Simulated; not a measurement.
Band offsets of InP less GaAs at a (10-10) junction, both in the wurtzite type (GaAs and InP held in this type, which need not be the stable form) on the lattice of GaAs, plain interfaces, from a 4/4 superlattice relaxed at PBE. r2SCAN ran on the PBE geometries of the superlattice and the bulk cells. HSE06 ran only on the two bulk cells, at their PBE geometries and on coarser meshes; its line-up across the junction is PBE's.

Levels used, each named beside its values: PBE (plane waves to 420 eV, PAW); r2SCAN (plane waves to 500 eV, PAW); HSE06 (plane waves to 420 eV, PAW). Geometries and values that name no level are of the first. No spin–orbit coupling; PBE gaps are too small against experiment. Its k-point mesh 8×5×1, Fermi–Dirac width 0.01 eV. HSE06 ran on meshes of its own (5×3×3); its edges and gaps are taken over the mesh and over extra points off it, mostly where PBE has its edges.

| level | valence offset (eV) | conduction offset (eV) | alignment |
|---|---|---|---|
| PBE | -0.11 | – | – |
| r2SCAN | -0.11 | +0.30 | type I |
| HSE06 edges, PBE line-up | [?] | [?] | [?] |

Q: Complete the blanks.

A: 
- HSE06 edges, PBE line-up, valence offset (eV): -0.13
- HSE06 edges, PBE line-up, conduction offset (eV): +0.25
- HSE06 edges, PBE line-up, alignment: type I

Against the last row, PBE's valence offset differs by +0.02 eV (PBE less that row).
